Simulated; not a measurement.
# By hand: formation energy of SiN (P6₃/mmc) from the elements

This concerns the formation energy of SiN (P6₃/mmc) from the elements. Reaction: Si (diamond) + 1/2 N2 (gas) → SiN (P6₃/mmc). The sign is products less reactants. The value is per atom of the solid.

SiN (P6₃/mmc), 8 atoms in the cell; this is a structure built by hand that this text hasn't matched to a measured one. Conventional cell: a = 2.888 Å, b = 2.888 Å, c = 12.744 Å, α = 90.00°, β = 90.00°, γ = 120.00°.

Setting: static, neutral cells (PAW) whose structures rest at the PBE+D3(BJ) level. The program runs with its PAW set soft_1. Other levels take these structures, unless marked own geometry. The lattices are those relaxed with PBE+D3(BJ), so at other levels the solids can be strained, which adds to the spread. A dispersion term (D3(BJ), or D4 for r2SCAN) was computed beside these levels and is taken off wherever the name lacks it. Space groups of crystals are read within 0.01 Å.

Total energies of the cells in eV, at zero smearing width. They compare only within one column; the weights balance every element.

```
cell           atoms  weight       r2SCAN  r2SCAN+D4 (own geometry)
-------------  -----  ------  -----------  ------------------------
SiN (P6₃/mmc)      8      +1  -4102.02163               -4102.93886
Si (diamond)       2      −2  -1278.13035               -1278.37007
N2 (gas)           2      −2   -769.62317                -769.63105
```

r2SCAN: (-4102.02163) − 2 × (-1278.13035) − 2 × (-769.62317) = -6.515 eV; dividing by 8 atoms gives -0.81 eV/atom.

r2SCAN+D4 (own geometry): (-4102.93886) − 2 × (-1278.37007) − 2 × (-769.63105) = -6.937 eV; dividing by 8 atoms gives -0.87 eV/atom.

What follows from the r2SCAN value: A formula unit of SiN has 2 atoms, so it forms with -0.8143 × 2 = -1.629 eV, or -157.2 kJ/mol at 96.485 kJ/mol per eV.
